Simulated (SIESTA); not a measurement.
Band structure of the (111) slab of ZrO2 (cut from a parent of space group no. 225; 24 atoms in the cell).

```
CELL_PARAMETERS angstrom
      7.23959     0.00000     0.00000
      3.61980     6.26967     0.00000
      0.00000     0.00000    20.40820
ATOMIC_POSITIONS crystal
  Zr 0.58333 0.95833 0.42800
  Zr 0.08333 0.45833 0.42800
  Zr 0.58333 0.45833 0.42800
  Zr 0.08333 0.95833 0.42800
  Zr 0.25000 0.62500 0.57200
  Zr 0.75000 0.12500 0.57200
  Zr 0.25000 0.12500 0.57200
  Zr 0.75000 0.62500 0.57200
  O  0.41667 0.79167 0.39200
  O  0.75000 0.62500 0.46400
  O  0.91667 0.29167 0.39200
  O  0.25000 0.12500 0.46400
  O  0.41667 0.29167 0.39200
  O  0.75000 0.12500 0.46400
  O  0.91667 0.79167 0.39200
  O  0.25000 0.62500 0.46400
  O  0.08333 0.45833 0.53600
  O  0.41667 0.29167 0.60800
  O  0.58333 0.95833 0.53600
  O  0.91667 0.79167 0.60800
  O  0.08333 0.95833 0.53600
  O  0.41667 0.79167 0.60800
  O  0.58333 0.45833 0.53600
  O  0.91667 0.29167 0.60800
```

Computed with GGA PBE, numerical atomic orbitals DZP, PseudoDojo PBE standard norm-conserving potentials (rewritten from UPF to PSML) in SIESTA.

Settings: XC.functional = GGA; XC.authors = PBE; potentials = PseudoDojo PBE standard; PAO.BasisSize = DZP; PAO.EnergyShift = 0.01 Ry; MeshCutoff = 300 Ry; kgrid.MonkhorstPack = 5 5 1; OccupationFunction = FD; ElectronicTemperature = 580.23 K; MaxSCFIterations = 150; SCF.Mixer.Method = Pulay; SCF.Mixer.Weight = 0.25; SCF.Mixer.History = 6; SCF.DM.Tolerance = 1.0E-04.

The starting cell comes from a database of computed structures (which also holds hypothetical and non-ambient phases and stackings), without a prior relaxation at this level. The slab is cut from that crystal, and its faces are unrelaxed. The cell is a 2 × 2 repeat of the smallest surface cell, so its bands are folded: Γ, M and K are those of the repeated cell, and a gap that is direct here can be indirect in the smallest cell. Its lattice was rescaled in the plane by a random factor within 2.5 % of one. Spin polarisation is off, though cut faces can carry moments; a gap of a slab can lie between surface states. Values carry the incompleteness of an atom-centred basis.

Predict the gap along the standard path and the places of the band edges.

The gap along the path is 3.45 eV, from a point between Γ and M to Γ; the smallest direct gap on it is 3.48 eV.

Levels in eV from the top of the valence band on the path, bands 93 to 97:
```json
[
 {"point": "Γ", "93": "-0.30", "94": "-0.06", "95": "-0.06", "96": "-0.06", "97": "3.45"},
 {"point": "M", "93": "-0.27", "94": "-0.27", "95": "-0.10", "96": "-0.10", "97": "3.71"},
 {"point": "K", "93": "-0.34", "94": "-0.20", "95": "-0.20", "96": "-0.20", "97": "3.80"}
]
```

Higher empty bands are left out: an atom-centred basis made for the valence describes them poorly.
